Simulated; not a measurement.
By LDA and PBEsol, the system below comes out a metal.

Data:

```yaml
crystal:
  lattice:
    - [2.47056, 0.00000, 0.00000]
    - [-1.23528, 2.13957, 0.00000]
    - [0.00000, 0.00000, 8.08823]
  atoms:
    - { symbol: Co, position: [0.00000, 0.00000, 0.00000] }
    - { symbol: Co, position: [0.00000, 0.00000, 0.50000] }
    - { symbol: Co, position: [0.33333, 0.66667, 0.25000] }
    - { symbol: Co, position: [0.66667, 0.33333, 0.75000] }
```

Space group of this cell: P6_3/mmc. The cell is taken as given; by PBEsol its mean pressure is -6.3 GPa.

Signs of the converged moments (0: under 0.4 μB), in the order of the atoms: + + + +.

The current runs along the normal of the first two printed vectors, the (001) plane. All runs by the program, plane waves and PAW, without spin-orbit coupling; the base is PBEsol.

| run | mean pressure (GPa) | G/A, both spins (10¹⁵ S/m²) |
|---|---|---|
| base | -6.3 | 1.10 |
| all lengths scaled by 0.98 | 8.9 | 1.12 |
| all lengths scaled by 1.02 | -17.2 | 1.06 |
| lda in place of pbesol | -14.7 | 1.09 |
| lengths across the current scaled by 0.98, ions clamped | 3.6 | 1.12 |
| lengths across the current scaled by 1.02, ions clamped | -13.9 | [?] |
| lengths along the current scaled by 0.97, ions clamped | 0.8 | [?] |
| lengths along the current scaled by 1.03, ions clamped | -11.8 | 1.10 |

### Question
Fill in the missing entries.

### Answer

- lengths across the current scaled by 1.02, ions clamped, G/A, both spins (10¹⁵ S/m²): 1.03
- lengths along the current scaled by 0.97, ions clamped, G/A, both spins (10¹⁵ S/m²): 1.07
